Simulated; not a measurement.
Consider a 16-atom cell of In(As,Sb) started in the zinc blende structure, site fractions As 0.500, Sb 0.500, short-range order -0.33 among the nearest mixed sites of the first mixed sublattice (0 is random, a negative value favours unlike neighbours), space group P-4m2 at the end, an ordered arrangement that its symmetry holds. Its start:

```yaml
crystal:
  lattice:
    - [0.00234, 6.41236, 6.41115]
    - [6.41104, 0.00247, 6.41102]
    - [6.41043, 6.41162, 0.00307]
  atoms:
    - { symbol: In, position: [0.01193, 0.98839, 0.01165] }
    - { symbol: In, position: [0.98699, 0.01236, 0.48738] }
    - { symbol: In, position: [0.01406, 0.48640, 0.01494] }
    - { symbol: In, position: [0.98771, 0.51373, 0.48684] }
    - { symbol: In, position: [0.48569, 0.01307, 0.98515] }
    - { symbol: In, position: [0.51484, 0.98682, 0.51132] }
    - { symbol: In, position: [0.48867, 0.51155, 0.98823] }
    - { symbol: In, position: [0.51225, 0.48798, 0.51437] }
    - { symbol: As, position: [0.12434, 0.12457, 0.12547] }
    - { symbol: Sb, position: [0.12707, 0.12543, 0.62387] }
    - { symbol: As, position: [0.12616, 0.62596, 0.12486] }
    - { symbol: Sb, position: [0.12381, 0.62513, 0.62655] }
    - { symbol: Sb, position: [0.62440, 0.12409, 0.12318] }
    - { symbol: As, position: [0.62509, 0.12609, 0.62368] }
    - { symbol: Sb, position: [0.62575, 0.62535, 0.12656] }
    - { symbol: As, position: [0.62566, 0.62481, 0.62570] }
```

The mixing enthalpy is taken against the end members in the zinc blende type, relaxed in the same cell and mesh.

Values marked by level come from PBE (plane waves to 420 eV, PAW); PBE with spin-orbit coupling (plane waves to 420 eV, PAW). Geometries and values that name no level are of the first. Values not marked SOC have no spin–orbit coupling. Its k-point mesh 4×4×4, Fermi–Dirac width 0.01 eV. InAs and InSb are semiconductors in reality; PBE closes their gaps by putting the s-like conduction level below the p-like valence top at Γ.

```
end member  weight  volume per atom (Å³)  PBE gap (eV)
----------  ------  --------------------  ------------
InAs         0.500                 29.65          0.00
InSb         0.500                 36.43          0.00
```

**Question.** Predict the alloy's volume, bond lengths, mixing enthalpy and gap.

**Answer.** 
| Quantity | Value |
|---|---|
| volume per atom | 32.94 Å³ |
| As–In bonds (within 1.22 times the sum of covalent radii) | 2.716 Å on average, from 2.716 to 2.716 (16) |
| In–Sb bonds (within 1.22 times the sum of covalent radii) | 2.839 Å on average, from 2.839 to 2.839 (16) |
| mixing enthalpy per site of the mixed sublattice | 43 meV |
| departure of the mean lattice parameter from Vegard's line | under 0.15 %, inside the noise of the relaxations |
| PBE gap over the mesh and listed points off it | closed or nearly so |
| PBE+SOC gap over the mesh and listed points off it | 0.07 eV, not to be read as the real alloy's gap, since PBE inverts the band order of both end members; the bands may come closer between the sampled points |
